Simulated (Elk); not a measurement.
Worked example: self-consistent single point of PbTe (I4mm, 2 atoms in the cell) in Elk.

Computed with PBE, all-electron FP-LAPW, Elk's shipped species files, default APW+lo basis (Elk 10.2.4).

The change in words: lattice scaled by 0.98; gmaxvr: default → 5.2 1/bohr. Reference geometry:
```xyz
2
Lattice="0.0000 3.2203 3.2203 3.2203 0.0000 3.2203 3.2203 3.2203 0.0000" Properties=species:S:1:pos:R:3 pbc="T T T"
Te     3.2203     3.2203     3.2703
Pb     0.0000     0.0000     0.0000
```

Reference input (self-consistent single point, DFT, PBE, all-electron FP-LAPW, Elk's shipped species files, default APW+lo basis): xctype = 20; rgkmax = 7; stype = 3; swidth = 0.00183747 Ha; ngridk = 3 3 3. This run's input differs from it in these lines:

```diff
@@ -9,2 +9,5 @@
 
+gmaxvr
+  5.2
+
 stype
@@ -16,5 +19,5 @@
 avec
-    0.0000000000    6.0855039364    6.0855039364
-    6.0855039364    0.0000000000    6.0855039364
-    6.0855039364    6.0855039364    0.0000000000
+    0.0000000000    5.9637942356    5.9637942356
+    5.9637942356    0.0000000000    5.9637942356
+    5.9637942356    5.9637942356    0.0000000000
```

The program printed (abridged):

```
│ Self-consistent loop started │
│ Loop number : 1 │
 total energy                :     -27734.2417489
│ Loop number : 2 │
 total energy                :     -27734.2739655
RMS change in Kohn-Sham potential (target) :   0.1724122465     (  0.1000000000E-05)
Absolute change in total energy (target)   :   0.3221663555E-01 (  0.1000000000E-03)
│ Loop number : 3 │
 total energy                :     -27733.9254219
RMS change in Kohn-Sham potential (target) :   0.1614249540     (  0.1000000000E-05)
Absolute change in total energy (target)   :   0.3404894430     (  0.1000000000E-03)
│ Loop number : 4 │
   [... lines left out ...]
Absolute change in total energy (target)   :    571.2495225     (  0.1000000000E-03)
│ Loop number : 198 │
 total energy                :     -27619.6540725
RMS change in Kohn-Sham potential (target) :   0.5737973363     (  0.1000000000E-05)
Absolute change in total energy (target)   :    60.31640451     (  0.1000000000E-03)
│ Loop number : 199 │
 total energy                :     -27665.3730458
RMS change in Kohn-Sham potential (target) :   0.3431366467     (  0.1000000000E-05)
Absolute change in total energy (target)   :    60.79807443     (  0.1000000000E-03)
│ Loop number : 200 │
Reached self-consistent loops maximum

Energies :
 Fermi                       :     0.285173098531
 total energy                :     -27978.0225084

Density of states at Fermi energy :    117.4649226
 (states/Hartree/unit cell)

Estimated indirect band gap :   0.1051149010E-01
 from k-point      1 to k-point      3
Estimated direct band gap   :   0.1761558088
 at k-point      9

Charges :
 core                        :    104.0000000
 valence                     :    30.00000000
 interstitial                :    4.508555840
 muffin-tins (core leakage)
  species :    1 (Te)
   atom    1                 :    49.33863477     (  0.4107227692E-03)
  species :    2 (Pb)
   atom    1                 :    80.15280939     (  0.1136147744E-02)
 total in muffin-tins        :    129.4914442
 total calculated charge     :    133.9712702
 total charge                :    134.0000000
 error                       :   0.2872975823E-01

│ Self-consistent loop stopped │
```

The run ended unconverged after 200 iterations. 

The starting cell has typed, rounded lattice constants, without a prior relaxation at this level. Its lattice was rescaled by up to half a per cent. One atom was moved a little off its site on purpose. For this run, on top of that: lattice scaled by 0.98. Spin-orbit coupling is off. Values depend on the basis (sphere radii, cutoffs, local orbitals), which need not be converged.

Cost on one core of a shared machine: roughly 40 s.
